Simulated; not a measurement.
The starting structures come from a database of crystals and need not be the phases stable at ambient conditions.

Input:

```
CsCNS
1.0
    8.12941     0.00000     0.00000
    0.00000     8.50980     0.00000
    0.00000     0.00000     6.43958
Cs C S N
4 4 4 4
Direct
  0.31947   0.39524   0.25000
  0.68053   0.60476   0.75000
  0.18053   0.89524   0.75000
  0.81947   0.10476   0.25000
  0.32651   0.94112   0.25000
  0.67349   0.05888   0.75000
  0.17349   0.44112   0.75000
  0.82651   0.55888   0.25000
  0.02409   0.31256   0.75000
  0.97591   0.68744   0.25000
  0.47591   0.81256   0.25000
  0.52409   0.18744   0.75000
  0.71504   0.46782   0.25000
  0.28496   0.53218   0.75000
  0.78496   0.96782   0.75000
  0.21504   0.03218   0.25000
```

Space group of this cell: Pnma. The cell is taken as given; by PBEsol its mean pressure is -1.1 GPa.

Transport runs along the normal of the first two printed cell vectors.

The gap is the functional's own, uncorrected, and κ follows it; spin-orbit coupling is left out. Mid-gap values are interpolated between the computed energies.

**Question.** Give the band gap and the smallest decay constant κ at mid-gap that PBEsol yields.

**Answer.** Gap 4.22 eV on a 4×4×6 mesh; κ = 0.441 1/Å, at the zone centre.
